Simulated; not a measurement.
Consider a 12-atom supercell of SnS2 in the CdI2 type structure (space group P-3m1, No. 164; a = 3.669 Å, c = 5.806 Å; layered, stacked along the Cartesian z axis) at its relaxed geometry.

Calculations: unnamed code, PBE-D3(BJ), PAW, cutoff 420 eV, no SOC.

For the base:

```
Quantity    Value
--------  -------
Pressure  0.0 GPa
```

Perturbation: one S atom is replaced by Si, atoms relaxed at fixed cell, starting from a slightly rattled geometry.

### Question
What happens to the largest displacement of a host atom from its site in the perfect cell?

### Answer
The largest displacement of a host atom from its site in the perfect cell is 0.55 Å.

### Question
How does this affect the pressure?

### Answer
The pressure goes from zero to 1.7 GPa.

Other magnetic orders, which the real material may have, were not ruled out. In so small a cell the defect repeats every few ångströms: this is an ordered compound, not a dilute defect. A case with no gap was solved on a k-mesh chosen for an insulator, which is coarse for it. Seeded moments were not kept for Si on a S site. The defect cell is spin-polarised and ends with 0.0 μB. The program warned that a D3 coordination switch lies within reach, so dispersion energies are less smooth here.
